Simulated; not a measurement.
Start of a relaxation of (GaAs)7/(ZnS)7 zinc blende (110) superlattice on GaAs (the substrate's cell is 0.1 % off cubic on its mesh, so the two in-plane strains differ):

```yaml
crystal:
  lattice:
    - [4.06417, 0.00000, 0.00000]
    - [0.00000, 5.74176, 0.00000]
    - [0.00000, 0.00000, 27.18752]
  atoms:
    - { symbol: Ga, position: [0.00000, 0.00000, 0.00000] }
    - { symbol: As, position: [0.50000, 0.25000, 0.00000] }
    - { symbol: Ga, position: [0.50000, 0.50000, 0.07474] }
    - { symbol: As, position: [0.00000, 0.75000, 0.07474] }
    - { symbol: Ga, position: [0.00000, 0.00000, 0.14949] }
    - { symbol: As, position: [0.50000, 0.25000, 0.14949] }
    - { symbol: Ga, position: [0.50000, 0.50000, 0.22423] }
    - { symbol: As, position: [0.00000, 0.75000, 0.22423] }
    - { symbol: Ga, position: [0.00000, 0.00000, 0.29897] }
    - { symbol: As, position: [0.50000, 0.25000, 0.29897] }
    - { symbol: Ga, position: [0.50000, 0.50000, 0.37372] }
    - { symbol: As, position: [0.00000, 0.75000, 0.37372] }
    - { symbol: Ga, position: [0.00000, 0.00000, 0.44846] }
    - { symbol: As, position: [0.50000, 0.25000, 0.44846] }
    - { symbol: Zn, position: [0.50000, 0.50000, 0.51989] }
    - { symbol: S, position: [0.00000, 0.75000, 0.51989] }
    - { symbol: Zn, position: [0.00000, 0.00000, 0.58800] }
    - { symbol: S, position: [0.50000, 0.25000, 0.58800] }
    - { symbol: Zn, position: [0.50000, 0.50000, 0.65612] }
    - { symbol: S, position: [0.00000, 0.75000, 0.65612] }
    - { symbol: Zn, position: [0.00000, 0.00000, 0.72423] }
    - { symbol: S, position: [0.50000, 0.25000, 0.72423] }
    - { symbol: Zn, position: [0.50000, 0.50000, 0.79234] }
    - { symbol: S, position: [0.00000, 0.75000, 0.79234] }
    - { symbol: Zn, position: [0.00000, 0.00000, 0.86046] }
    - { symbol: S, position: [0.50000, 0.25000, 0.86046] }
    - { symbol: Zn, position: [0.50000, 0.50000, 0.92857] }
    - { symbol: S, position: [0.00000, 0.75000, 0.92857] }
```

Calculation: PBE (plane waves to 420 eV, PAW). No spin–orbit coupling. Its k-point mesh 8×6×1, Fermi–Dirac width 0.01 eV.

Held fixed: cell quantities a, b, angles; free forces relaxed under 0.02 eV/Å.

What does it relax into, and how much energy is released?

The energy falls by 0.116 eV, and the end has space group Pmm2, which the start had and the run cannot lower.

```yaml
crystal:
  lattice:
    - [4.06417, 0.00000, 0.00000]
    - [0.00000, 5.74176, 0.00000]
    - [0.00000, 0.00000, 27.29997]
  atoms:
    - { symbol: Ga, position: [0.00000, 0.99453, 0.00232] }
    - { symbol: As, position: [0.50000, 0.24275, 0.00010] }
    - { symbol: Ga, position: [0.50000, 0.48067, 0.07552] }
    - { symbol: As, position: [0.00000, 0.73227, 0.07500] }
    - { symbol: Ga, position: [0.00000, 0.98341, 0.14956] }
    - { symbol: As, position: [0.50000, 0.23348, 0.15006] }
    - { symbol: Ga, position: [0.50000, 0.48368, 0.22423] }
    - { symbol: As, position: [0.00000, 0.73365, 0.22423] }
    - { symbol: Ga, position: [0.00000, 0.98341, 0.29890] }
    - { symbol: As, position: [0.50000, 0.23348, 0.29840] }
    - { symbol: Ga, position: [0.50000, 0.48067, 0.37294] }
    - { symbol: As, position: [0.00000, 0.73227, 0.37346] }
    - { symbol: Ga, position: [0.00000, 0.99453, 0.44614] }
    - { symbol: As, position: [0.50000, 0.24275, 0.44836] }
    - { symbol: Zn, position: [0.50000, 0.51267, 0.51838] }
    - { symbol: S, position: [0.00000, 0.75763, 0.51908] }
    - { symbol: Zn, position: [0.00000, 0.02274, 0.58748] }
    - { symbol: S, position: [0.50000, 0.26003, 0.58811] }
    - { symbol: Zn, position: [0.50000, 0.52049, 0.65605] }
    - { symbol: S, position: [0.00000, 0.76062, 0.65559] }
    - { symbol: Zn, position: [0.00000, 0.01974, 0.72423] }
    - { symbol: S, position: [0.50000, 0.26035, 0.72423] }
    - { symbol: Zn, position: [0.50000, 0.52049, 0.79241] }
    - { symbol: S, position: [0.00000, 0.76062, 0.79287] }
    - { symbol: Zn, position: [0.00000, 0.02274, 0.86098] }
    - { symbol: S, position: [0.50000, 0.26003, 0.86035] }
    - { symbol: Zn, position: [0.50000, 0.51267, 0.93008] }
    - { symbol: S, position: [0.00000, 0.75763, 0.92938] }
```
